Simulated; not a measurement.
Consider Ni in the fcc (Cu type) structure (space group Fm-3m, No. 225; a = 3.521 Å; ferromagnetic; relaxed with 0.1 eV smearing). Axes: x, y, z lie along the cube axes.

Level of theory: PBE (PAW, spin-orbit coupling left out).

Base values:

- Pressure = 0.0 GPa

Perturbation: uniaxial strain ε_xx = −1.29 %, all other strain components held at zero; the atoms relax in the strained cell.

**Question.** What happens to the energy relative to the base and pressure?

**Answer.** The energy increases by 1.6 meV/atom; the pressure (mean of the normal stresses, compression positive) goes from zero to 2.6 GPa.

Other magnetic orders, which the real material may have, were not ruled out. Whether these cells are dynamically stable was not tested.
